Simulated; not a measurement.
GeTe: response to strain

The reference is GeTe (space group R3m, No. 160; layered).

```
CELL_PARAMETERS angstrom
      2.09351     1.20869     3.68680
     -2.09351     1.20869     3.68680
      0.00000    -2.41737     3.68680
ATOMIC_POSITIONS crystal
  Ge 0.23184 0.23184 0.23184
  Te 0.76816 0.76816 0.76816
```

Cartesian axes are those of the cell as printed.

Strains are applied to the cell and any free atomic positions relax.

Method: r2SCAN (plane waves to 500 eV, PAW, spin-orbit coupling left out).

Candidates:
(a) uniaxial strain ε_yy = +1.44 %
(b) isotropic strain −5.25 %
(c) isotropic strain −1.34 %

Notes on the quantities. energy relative to the base: free energy F.

**Question.** Order them by energy relative to the base, lowest first.

**Answer.** (a) uniaxial strain ε_yy = +1.44 % (+1.6 meV/atom), (c) isotropic strain −1.34 % (+5.4 meV/atom), (b) isotropic strain −5.25 % (+95 meV/atom)

A case with no gap was solved on a k-mesh chosen for an insulator, which is coarse for it. No phonon test of stability was made. All final runs are without spin polarisation. No dispersion term is included, though the crystal is made of layers, chains or molecules, so its spacings can come out too wide.

The program is an electronic-structure code.
